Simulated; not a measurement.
Take GaN in the zinc blende structure (space group F-43m, No. 216; a = 4.549 Å) as the base. Axes: x, y, z lie along the cube axes.

It is then changed as follows: biaxial strain −1.06 %, plane normal [001], relaxed out of plane (Cartesian); in-plane vectors clamped, the third vector and the atoms free.

Levels (PAW, earlier PAW set): PBE (420 eV, spin-orbit coupling left out); HSE06+SOC (420 eV, with spin-orbit coupling).

The geometry is relaxed with PBE.

| Quantity | Result |
|---|---|
| PBE valence-band top at Γ | 0.00, 0.00, -0.10 eV |
| PBE lowest conduction level above the VBM at special points | Γ 1.57 eV; X 3.27 eV; M 3.41 eV |

Problem. What does HSE06+SOC give at this geometry for the valence-band top at Γ and lowest conduction level above the VBM at special points?

Solution. The valence-band top at Γ (three highest Kramers pairs, from the VBM) changes from 0.00, 0.00, -0.10 eV to 0.00, -0.01, -0.11 eV; the lowest conduction level above the VBM at special points changes from Γ 1.57 eV; X 3.27 eV; M 3.41 eV to Γ 2.79 eV; X 4.35 eV; M 4.49 eV.

Single points use the geometry relaxed with PBE. The spin-orbit shifts are approximate. The levels and masses belong to the bands next to the band gap. No phonon test of stability was made. This is not the structure that GaN has at room temperature and ambient pressure. k-point labels follow each cell's own Brillouin zone.
